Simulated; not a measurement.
A 97-atom cell of Si interstitial in monoclinic HfO2, charge +1, off equilibrium (a step of a relaxation). Method: PBE, PAW (plane waves to 420 eV). 2×2×2 shifted k-points, spin-polarised from a moment of 1 μB. The relaxation began from the geometry relaxed at the charge before, with small random moves. Other starts of this defect can end lower.

```
97
Lattice="10.323 0.000 0.003 0.000 10.424 0.000 -1.800 0.000 10.552" Properties=species:S:1:pos:R:3 pbc="T T T"
Hf     1.326     0.236     1.006
Hf     0.750     2.371     3.846
Hf     3.483     2.780     1.459
Hf     3.085     5.046     4.262
O     -0.458     0.905     4.493
O     -0.113     1.726     1.856
O      1.449     3.896     5.094
O      1.588     3.766     2.210
O      2.281     1.256     2.793
O      3.071     1.286     0.011
O      4.062     3.485     3.415
O      4.686     4.327     0.782
Hf     0.329     0.228     6.405
Hf    -0.121     2.383     9.032
Hf     2.579     2.810     6.825
Hf     2.179     4.998     9.401
O     -1.194     0.682     9.590
O     -0.871     1.734     7.090
O      0.580     4.031    10.344
O      1.024     3.947     7.748
O      1.515     1.240     7.974
O      1.890     1.350     5.407
O      3.346     3.482     8.721
O      3.786     4.336     6.108
Hf     1.328     5.604     1.065
Hf     0.777     7.606     3.745
Hf     3.511     8.092     1.544
Hf     2.988    10.198     4.170
O     -0.415     6.108     4.473
O      0.032     6.941     1.839
O      1.417     9.092     5.149
O      1.906     9.134     2.505
O      2.381     6.402     2.762
O      2.859     6.631     0.113
O      4.239     8.722     3.452
O      4.702     9.520     0.787
Hf     0.335     5.435     6.375
Hf    -0.101     7.620     8.996
Hf     2.588     8.040     6.821
Hf     2.143    10.217     9.405
O     -1.324     6.137     9.786
O     -0.863     6.921     7.117
O      0.558     9.101    10.430
O      0.984     9.140     7.787
O      1.478     6.480     8.027
O      1.928     6.568     5.397
O      3.354     8.690     8.701
O      3.759     9.543     6.081
Hf     6.389     0.205     1.085
Hf     5.843     2.396     3.785
Hf     8.366     2.811     1.639
Hf     8.174     5.011     4.204
O      4.685     0.909     4.495
O      5.191     1.694     1.854
O      6.569     3.876     5.178
O      6.923     3.988     2.573
O      7.475     1.294     2.802
O      7.993     1.352     0.147
O      9.322     3.509     3.424
O      9.978     4.151     0.759
Hf     5.484     0.224     6.394
Hf     5.066     2.377     9.026
Hf     7.744     2.826     6.827
Hf     7.284     5.005     9.435
O      3.914     0.845     9.717
O      4.318     1.727     7.122
O      5.727     3.892    10.493
O      6.141     3.950     7.827
O      6.653     1.269     8.060
O      7.037     1.346     5.405
O      8.499     3.544     8.698
O      8.938     4.325     6.071
Hf     6.369     5.475     1.097
Hf     5.965     7.616     3.748
Hf     8.647     8.074     1.543
Hf     8.165    10.202     4.208
O      4.776     6.116     4.502
O      5.192     6.938     1.864
O      6.588     9.087     5.165
O      7.056     9.180     2.533
O      7.542     6.495     2.767
O      8.020     6.540     0.138
O      9.383     8.716     3.464
O      9.843     9.582     0.832
Hf     5.523     5.434     6.410
Hf     5.069     7.612     9.013
Hf     7.742     8.040     6.829
Hf     7.316    10.195     9.456
O      3.878     6.128     9.757
O      4.310     6.924     7.115
O      5.718     9.070    10.454
O      6.155     9.165     7.798
O      6.646     6.471     8.036
O      7.091     6.560     5.411
O      8.457     8.645     8.734
O      8.919     9.541     6.096
Si     0.796     2.831     0.843
```

Q: Which atoms (counted from 1) feel the largest forces, and how much energy is released by the end of this relaxation?

A: 
```tsv
atom	Fx	Fy	Fz	size (eV/Å)
Si97	-0.66	0.84	0.79	1.33
Hf14	0.06	-0.05	-0.82	0.82
Hf1	0.16	-0.74	0.03	0.76
O19	-0.16	-0.39	0.27	0.50
O6	0.09	0.36	-0.27	0.46
Hf40	0.20	-0.34	-0.12	0.41
```
Relaxation lowers the energy by 0.11 eV.
